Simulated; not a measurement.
A run of Na (P = −2 GPa) with PBEsol, scalar-relativistic without spin-orbit coupling.

Input:
```yaml
crystal:
  lattice:
    - [-2.2096163895, 2.2096163895, 2.2096163895]
    - [2.2096163895, -2.2096163895, 2.2096163895]
    - [2.2096163895, 2.2096163895, -2.2096163895]
  atoms:
    - { symbol: Na, position: [0, 0, 0] }
basis: { ecutwfc: 420, ecutrho_ratio: 4, xc_grid: 2, fft_grid_basis: typed }
kpoints: { mp_grid: { grid: [16, 16, 16] } }
hamiltonian:
  xc: pbesol
  dispersion: none
  pseudopotentials: { kind: paw }
scf: { occupations: { method: fermi_dirac, width: 0.05 } }
relax: { f_tol: 0.01, max_steps: 60, cell: { stress_tol: 0.02, p_target: -2.0 } }
output: { forces: true, stress: true }
checkpoint: { write: state.ck, write_every: 1000 }
```

Last progress lines:
```
SCF iter   3: F=—  HF=-1474.066845 eV  |F-HF|=—  |Δ(HF+E_count)|=   2.10e-4  Δρ=1.47e-5  dr2=1.83e-6  ethr=2.83e-6  ⟨swp⟩=2.0  Hψ=1885  notcnv=0
SCF iter   4: F=—  HF=-1474.067000 eV  |F-HF|=—  |Δ(HF+E_count)|=   1.54e-4  Δρ=2.44e-6  dr2=6.35e-7  ethr=2.03e-8  ⟨swp⟩=2.0  Hψ=1885  notcnv=0
SCF iter   5: F=-1474.067000 eV  HF=-1474.067000 eV  |F-HF|=2.58e-9  |Δ(HF+E_count)|=   1.13e-7  Δρ=8.64e-7  dr2=2.96e-8  ethr=1.11e-9  ⟨swp⟩=2.1  Hψ=4017  notcnv=0
SCF iter   1: F=—  HF=-1473.899196 eV  |F-HF|=—  |Δ(HF+E_count)|=         —  Δρ=3.65e-4  dr2=4.32e-4  ethr=5.24e-6  ⟨swp⟩=2.3  Hψ=12180  notcnv=0
SCF iter   2: F=—  HF=-1473.899084 eV  |F-HF|=—  |Δ(HF+E_count)|=   1.12e-4  Δρ=2.40e-4  dr2=3.50e-4  ethr=4.80e-6  ⟨swp⟩=2.0  Hψ=2550  notcnv=0
SCF iter   3: F=—  HF=-1473.898792 eV  |F-HF|=—  |Δ(HF+E_count)|=   2.91e-4  Δρ=1.54e-5  dr2=1.97e-6  ethr=3.89e-6  ⟨swp⟩=2.0  Hψ=1885  notcnv=0
SCF iter   4: F=—  HF=-1473.899038 eV  |F-HF|=—  |Δ(HF+E_count)|=   2.46e-4  Δρ=2.40e-6  dr2=6.42e-7  ethr=2.19e-8  ⟨swp⟩=2.0  Hψ=1885  notcnv=0
SCF iter   5: F=—  HF=-1473.899045 eV  |F-HF|=—  |Δ(HF+E_count)|=   7.21e-6  Δρ=8.03e-7  dr2=4.92e-8  ethr=7.14e-9  ⟨swp⟩=2.0  Hψ=1450  notcnv=0
SCF iter   6: F=—  HF=-1473.899045 eV  |F-HF|=—  |Δ(HF+E_count)|=   2.91e-9  Δρ=1.90e-7  dr2=1.98e-10  ethr=5.47e-10  ⟨swp⟩=2.0  Hψ=1450  notcnv=0
SCF iter   7: F=-1473.899045 eV  HF=-1473.899045 eV  |F-HF|=1.82e-12  |Δ(HF+E_count)|=  1.68e-10  Δρ=6.68e-9  dr2=5.86e-13  ethr=1.00e-12  ⟨swp⟩=5.0  Hψ=5504  notcnv=0
```

Question: How did this run end?

Answer: Convergence was not reached. The program's message: variable-cell relaxation did not converge after 60 `relax_step` rows, as none of its last 4 fresh-basis SCF(s) at a relaxed cell met both thresholds with a finite energy. The last misses `relax.cell.stress_tol`: largest allowed force component 0.00e0 eV/Å (`relax.f_tol` 1.00e-2 eV/Å), stress off the target on the free part of the cell 1.99 GPa (`relax.cell.stress_tol` 2.00e-2 GPa). The force on the single atom is zero by symmetry and says nothing of convergence. The cell grew from 43 to 1394 Å³ per atom: a tension of 2 GPa is more than bcc Na withstands in this calculation, so the crystal is pulled apart and more steps would not help. No energy, gap or geometry from it is taken as a result.
